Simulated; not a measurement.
## A computed series for Be2C: pressure series

Take Be$_{2}$C (space group Fm-3m, No. 225; a = 4.3285 Å) as the base.

Cell and atoms are relaxed at each pressure.

The values are results of PBE (plane waves to 420 eV, PAW, no spin-orbit coupling), not measurements.

```
pressure (GPa)  volume per atom (Å³/atom)
--------------  -------------------------
-1                                  6.791
0                                   6.758
0.9                                     ?
2.1                                 6.690
4.5                                 6.615
9                                   6.483
15                                  6.325
22.5                                6.148
30                                  5.990
```

Question: Fit the third-order Birch–Murnaghan form P(V) = (3B₀/2)[(V₀/V)^(7/3) − (V₀/V)^(5/3)]·[1 + (3/4)(B₀′ − 4)((V₀/V)^(2/3) − 1)] (squares taken in P) to the rows shown and predict the withheld row.

Answer: Least squares on the printed values gives V₀ = 6.758 Å³/atom, B₀ = 202 GPa, B₀′ = 3.5; this predicts 6.728 Å³/atom, and the run gives 6.728 Å³/atom, in agreement.

Load acts through the strain it causes; cell and atoms are relaxed under it. Whether these cells are dynamically stable was not tested. Competing high-pressure phases were not computed.

The program is a first-principles code.
